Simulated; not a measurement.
# CdS: band gap against strain

CdS (wurtzite, P6_3mc, 26.037 Å³/atom at rest, c along z) under a strain ε along c (axis z), the other axes held. PBE in a plane-wave DFT program (PAW, default set), 420 eV, 9×9×5 Γ-centred mesh, Fermi-Dirac smearing 0.05 eV; ions are relaxed within the symmetry of each cell. Gaps are the smallest over the k-mesh and a band path, without spin-orbit coupling; in all rows the valence edge lies at Γ and the conduction edge at Γ.

Here s stands for strain and Eg for gap.

| strain (%) | gap (eV) |
|---|---|
| -3.00 | ? |
| -1.80 | 1.172 |
| -1.20 | 1.159 |
| -0.60 | 1.136 |
| 0.00 | 1.112 |

Fit Eg against s with a straight line, and predict the withheld value at s = -3.00.

Means: s -0.90000, Eg 1.1447. About the means, the sum of products is -0.060900 and the sum of squares of s is 1.8000; the slope is their ratio. Least squares gives Eg = 1.1143 - 0.03383·s. Residuals (row less fit): -0.0032, 0.0041, 0.0014, -0.0023; standard error 0.0041 (degrees of freedom: 2). Over these rows the gap moves by -3.4 ± 0.3 eV per unit strain. At the withheld row, Eg = 1.1143 - 0.03383 × (-3.0) = 1.2158 eV. The calculation gives 1.188 eV, 0.0278 eV below the prediction (36.6 % of the range of Eg in the table). The row lies outside the fitted rows, so this is an extrapolation. From the scatter of the fitted rows alone, a prediction at this place has a standard error of 0.0080 eV, so the miss is 3.5 times that.

The gap rises almost evenly down to -1.20 % and clearly more slowly beyond, so a straight line through all four rows overshoots. A crossing of the highest valence levels at Γ would give such a bend: compression along c raises the p_z-like level relative to the p_x,p_y-like pair, and the valence edge can change character while staying at Γ. The gaps alone don't prove it; the character of the levels would have to be checked. Rows are the converged runs of the series near zero and its far end.
